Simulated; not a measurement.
This concerns the formation energy of BC5 (P3m1) from the elements. Reaction: B (R-3m) + 5 C (graphite) → BC5 (P3m1). The sign is products less reactants. The value is per atom of the solid.

BC5 (P3m1), 6 atoms in the cell; this is a structure built by hand that this text hasn't matched to a measured one, k-point mesh 18×18×6 on the run's own vectors.
```yaml
crystal:
  lattice:
    - [2.53997, 0.00000, 0.00000]
    - [-1.26998, 2.19968, 0.00000]
    - [0.00000, 0.00000, 6.36224]
  atoms:
    - { symbol: B, position: [0.00000, 0.00000, 0.00374] }
    - { symbol: C, position: [0.33333, 0.66667, 0.11076] }
    - { symbol: C, position: [0.33333, 0.66667, 0.34623] }
    - { symbol: C, position: [0.66667, 0.33333, 0.42873] }
    - { symbol: C, position: [0.66667, 0.33333, 0.67210] }
    - { symbol: C, position: [0.00000, 0.00000, 0.75074] }
```

B (R-3m), 12 atoms in the cell, k-point mesh 8×8×8 on the run's own vectors. Conventional cell: a = 4.8609 Å, b = 4.8609 Å, c = 12.4623 Å, α = 90.00°, β = 90.00°, γ = 120.00°.

C (graphite, P6₃/mmc), 4 atoms in the cell, k-point mesh 18×18×6 on the run's own vectors. Conventional cell: a = b = 2.465 Å, c = 6.742 Å, α = β = 90.00°, γ = 120.00°.

Plane-wave PAW calculations with the program, its default PAW set, cutoff 420 eV, 500 eV for r2SCAN. The structures are at rest with PBE+D3(BJ); other levels are single points on them. Neutral cells; Fermi-Dirac smearing of at most 0.05 eV in the solids, energies taken to zero width. The lattices are those relaxed with PBE+D3(BJ), so at other levels the solids can be strained, which adds to the spread. A dispersion term (D3(BJ), or D4 for r2SCAN) was computed beside these levels and is taken off wherever the name lacks it. Nuclei at rest; no vibrational terms. No structure search was made; lower ones may exist.

Question: Predict the value from PBE.

Answer: 0.25 eV/atom, for B (R-3m) + 5 C (graphite) → BC5 (P3m1).

Question: What do the other levels give, and how wide is the spread?

Answer: 
```csv
Level,value (eV/atom),less PBE
PBE+D3(BJ),0.22,-0.03
r2SCAN+D4,0.23,-0.02
```

The levels shown span 0.03 eV/atom, from PBE+D3(BJ) (0.22) to PBE (0.25).
